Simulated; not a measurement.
Consider BN in the zinc blende structure (space group F-43m, No. 216; a = 3.6057 Å). Axes: x, y, z lie along the cube axes.

Method: PBEsol, PAW, 420 eV (no spin-orbit coupling).

Base values:

```
Property               Value
-------------------  -------
Band gap             4.30 eV
Smallest direct gap  8.81 eV
```

The change: a free-standing slab of 5 layers (10 atoms, 2 a layer) is cut normal to [110], with 15 Å of vacuum and the in-plane cell held at bulk.

Question: What happens to the excess energy per area of both faces?

Answer: The excess energy per area of both faces (slab less bulk energy over the cell's area: twice a surface energy) amounts to 6.35 J/m².

Question: Estimate the effect on the change of the spacing d23 from its bulk value of 1.275 Å.

Answer: The change of the spacing d23 from its bulk value of 1.275 Å comes out as +3.0 %.

Question: What happens to the band gap?

Answer: The band gap decreases by 2.154 eV, from 4.30 eV to 2.14 eV.

Question: How does this affect the gap character?

Answer: The gap character is indirect, U → X.

Question: Estimate the effect on the smallest direct gap.

Answer: The smallest direct gap shrinks by 6.30 eV, from 8.81 eV to 2.51 eV.

Slab and bulk use different k-meshes, which limits the precision of the excess energy. No phonon test of stability was made. k-point labels follow each cell's own Brillouin zone.
